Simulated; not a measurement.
The starting structures come from a database of crystals and need not be the phases stable at ambient conditions.

## Evanescent states of Te₂W (P6_3/mmc, not sure to be the ambient phase, 6 atoms a cell, 24.3 Å³ an atom) along the normal of (100)

All values below come from PBEsol (plane waves, PAW).

No gap correction and no spin-orbit coupling.

Energies count from the valence-band top; κ is the least over a 10×4 mesh across the current. The mesh misses the K point, so both the valence-band top and the least κ are those of the mesh; a finer mesh can give a smaller κ, above all near the band edges.

```
E (eV)     κ (1/Å)  where
------  ----------  -----
0.03         0.052  off Γ
0.07         0.082  off Γ
0.12         0.101  off Γ
0.17    (withheld)  off Γ
0.23    (withheld)  off Γ
0.28    (withheld)  off Γ
0.33    (withheld)  off Γ
0.38    (withheld)  off Γ
0.42    (withheld)  off Γ
0.47    (withheld)  off Γ
0.53    (withheld)  off Γ
0.57         0.103  off Γ
0.62         0.080  off Γ
0.68         0.043  off Γ
```

Fill in the missing entries.


- 0.17, κ (1/Å): 0.114
- 0.23, κ (1/Å): 0.124
- 0.28, κ (1/Å): 0.132
- 0.33, κ (1/Å): 0.138
- 0.38, κ (1/Å): 0.143
- 0.42, κ (1/Å): 0.146
- 0.47, κ (1/Å): 0.135
- 0.53, κ (1/Å): 0.120
